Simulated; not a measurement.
## Nb: response to strain

The parent structure is Nb in the bcc (W type) structure (space group Im-3m, No. 229; a = 3.2729 Å; relaxed with 0.1 eV smearing).

Strains are applied to the cell and any free atomic positions relax.

Calculations: PBEsol, no spin-orbit coupling.

Candidates:
(a) isotropic strain −2.50 %
(b) isotropic strain −2.00 %
(c) isotropic strain −3.00 %

Notes on the quantities. energy relative to the base: free energy F.

Question: Order them by energy relative to the base, lowest first.

Answer: (b) isotropic strain −2.00 % (+38 meV/atom), (a) isotropic strain −2.50 % (+59 meV/atom), (c) isotropic strain −3.00 % (+87 meV/atom)

No phonon test of stability was made. The final runs are not spin-polarised.
